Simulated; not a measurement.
Time series of an NVE run of composition TiAl, cell Ti24Al24, brought to this temperature after a much hotter stage, at a temperature that wasn't checked against the liquidus, so perhaps supercooled [in the run: it was liquid; density 3.40 g/cm³]. Method: PBE (plane waves, PAW). Free energies are counted from the first row's. On the run's last frame a denser k-mesh moved the forces by 0.047 eV/Å rms, the static pressure by 0.06 GPa and the free energy by 1 meV/atom, which is about how far such values are converged.

```tsv
t (fs)	F − F0 (eV)	E_kin (eV)	P (GPa)
0.0	0.000	8.826	1.05
216.0	-0.644	9.474	0.71
432.0	-0.707	9.535	-0.12
648.0	-0.198	9.025	0.21
864.0	-0.379	9.206	1.48
1080.0	-2.114	10.941	0.08
1296.0	-0.898	9.722	0.18
1512.0	-1.599	10.421	0.12
1728.0	-1.677	10.501	0.44
1944.0	-2.602	11.422	0.48
2160.0	-1.789	10.615	-0.10
2376.0	-0.346	9.173	0.50
2592.0	-1.013	9.839	0.76
2808.0	-0.628	9.456	1.12
3024.0	-0.727	9.552	0.93
3240.0	-2.242	11.063	0.11
3456.0	-1.126	9.948	-0.07
3672.0	-1.373	10.196	0.06
3888.0	-0.924	9.749	-0.35
4104.0	-1.528	10.353	0.39
4320.0	-0.687	9.512	0.56
4536.0	-0.912	9.739	0.44
4752.0	-1.285	10.111	-0.13
4968.0	-0.927	9.752	0.78
5184.0	-1.336	10.160	1.25
5400.0	-0.342	9.168	1.08
5616.0	-0.573	9.399	1.01
5832.0	-1.121	9.947	0.16
6048.0	0.111	8.718	1.04
6264.0	0.008	8.818	0.52
6480.0	-1.830	10.654	0.17
6696.0	-1.693	10.517	0.24
6912.0	-2.659	11.480	-0.50
7128.0	-2.236	11.060	0.40
```

Problem. Estimate the mean temperature and pressure of the run and judge its energy conservation.

Solution. With 3N − 3 = 141 degrees of freedom, T = 2⟨E_kin⟩/((3N − 3)k_B) = 1634 ± 27 K over all steps; mean pressure 0.54 ± 0.09 GPa; F + E_kin drifts by -0.01 meV/atom per ps, negligible against the kinetic energy.
